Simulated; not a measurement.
Results of PBEsol (plane waves, PAW) for corundum In₂O₃ (high-pressure phase).

Settings: plane-wave cutoff 500 eV, 10×10×10 k mesh, gaussian smearing 0.02 eV, scalar-relativistic PAW data made under PBE.

Computed at the level's own relaxed cell.

### Question
Predict the equilibrium volume per atom, lattice parameter a, c axis length and band gap.

### Answer

equilibrium volume per atom: 12.75 Å³/atom
lattice parameter a: 5.512 Å
c axis length: 14.537 Å
band gap: 1.11 eV (on the SCF k mesh)

Spin–orbit coupling is not included.
